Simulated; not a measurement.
Take AlN in the rock salt structure (space group Fm-3m, No. 225; a = 4.045 Å; a cell from a computed database, its experimental status unchecked) as the base. Axes: x, y, z lie along the cube axes.

Perturbation: compressive biaxial strain of 4.14 % in the plane normal to [001], as in epitaxy on a mismatched substrate; the out-of-plane cell vector and the atoms relax.

Levels (PAW): PBEsol (420 eV, scalar-relativistic without spin-orbit coupling); r2SCAN (500 eV, spin-orbit coupling left out).

The geometry is relaxed with PBEsol.

- PBEsol width of the top valence band = 4.63 eV
- PBEsol hole mass = 0.28 mₑ out of plane, 0.98 mₑ in plane (at Γ)
- PBEsol lowest conduction level above the VBM at special points = X 4.56 eV; M 5.28 eV; N 5.85 eV; Γ 5.94 eV
- PBEsol pressure = 178.0 kbar

Question: Predict the width of the top valence band, hole mass, lowest conduction level above the VBM at special points and pressure from r2SCAN.

Answer: The width of the top valence band increases by 0.03 eV to 4.66 eV; the hole mass changes from 0.28 mₑ out of plane, 0.98 mₑ in plane (at Γ) to 0.28 mₑ out of plane, 0.96 mₑ in plane (at Γ); the lowest conduction level above the VBM at special points goes from X 4.56 eV; M 5.28 eV; N 5.85 eV; Γ 5.94 eV to X 5.45 eV; M 6.15 eV; N 6.72 eV; Γ 6.77 eV; the pressure decreases by 10.4 kbar (178.0 kbar → 167.6 kbar).

Single points use the geometry relaxed with PBEsol. Their cutoffs differ, which shifts pressures a little. The levels and masses belong to the bands next to the band gap. Effective masses come from finite differences of ±0.01 Å⁻¹. No phonon test of stability was made. This is not the structure that AlN has at room temperature and ambient pressure. Labels are those of the standard path for the cell's own space group.
